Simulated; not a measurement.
A computed series for SnO: response to strain

Start from SnO in the litharge type structure (space group P4/nmm, No. 129; a = 3.836 Å, c = 4.757 Å; layered, stacked along the Cartesian z axis). Axes: x, y, z lie along a, b, c of the conventional cell.

Strains are applied to the cell and any free atomic positions relax; under biaxial strain the out-of-plane vector relaxes too.

Level of theory: PBE-D3(BJ), no spin-orbit coupling, earlier PAW set.

Question: Only one of these has a band gap. Which?
A) biaxial strain −1.36 %, plane normal [001], relaxed out of plane
B) isotropic strain +1.19 %
C) strain tensor (xx, yy, zz, yz, xz, xy) = (−0.30, +0.75, −0.96, −0.90, −0.36, +1.56) %

Answer: B, isotropic strain +1.19 %. Computed: biaxial strain −1.36 %, plane normal [001], relaxed out of plane: zero; strain tensor (xx, yy, zz, yz, xz, xy) = (−0.30, +0.75, −0.96, −0.90, −0.36, +1.56) %: zero; isotropic strain +1.19 %: 0.27 eV

Stability against distortions was not tested. The final runs are not spin-polarised. The zero or small gap of SnO can change with the level of theory.
